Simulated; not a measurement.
The reference is MgTe in the zinc blende structure (space group F-43m, No. 216; a = 6.509 Å).

The other end (x = 1) is MgSe in the zinc blende structure (space group F-43m, No. 216; a model cell, its experimental status unchecked): 26.93 Å³/atom, gap 2.54 eV; this end may not be an ambient phase.

The values are results of PBE (plane waves to 420 eV, PAW, spin-orbit coupling left out), earlier PAW set, not measurements.

Base values:

| Quantity | Result |
|---|---|
| Electron mass | 0.17 mₑ (at Γ) |

Perturbation: a fraction x = 0.5 of the Te sites is given to Se, ordered in a cell of 8 atoms (starting symmetry I-42d) and fully relaxed.

Starting cell:

```yaml
crystal:
  lattice:
    - [0.00000, -6.26244, 0.00000]
    - [0.00000, 0.00000, -6.26244]
    - [6.26244, 3.13122, 3.13122]
  atoms:
    - { symbol: Mg, position: [0.00000, 0.00000, 0.00000] }
    - { symbol: Mg, position: [0.50000, 0.50000, 0.00000] }
    - { symbol: Mg, position: [0.75000, 0.25000, 0.50000] }
    - { symbol: Mg, position: [0.25000, 0.75000, 0.50000] }
    - { symbol: Se, position: [0.87500, 0.87500, 0.25000] }
    - { symbol: Te, position: [0.37500, 0.37500, 0.25000] }
    - { symbol: Se, position: [0.62500, 0.12500, 0.75000] }
    - { symbol: Te, position: [0.12500, 0.62500, 0.75000] }
```

**Question.** How does this affect the mean first-shell distances?

**Answer.** The mean first-shell distances comes out as Te–Mg 2.805 Å (end compound 2.818 Å), Se–Mg 2.612 Å (end compound 2.596 Å).

**Question.** How does this affect the electron mass?

**Answer.** The electron mass goes from 0.17 mₑ (at Γ) to 0.18 mₑ (at Γ).

These are small ordered cells, not random alloys; other orderings at the same x differ. With Te present, leaving out spin-orbit coupling can change the band edges. Masses are band curvatures over ±0.01 Å⁻¹ around the edge. Whether these cells are dynamically stable was not tested. This is not the structure that MgSe has at room temperature and ambient pressure.

The program is a first-principles code.
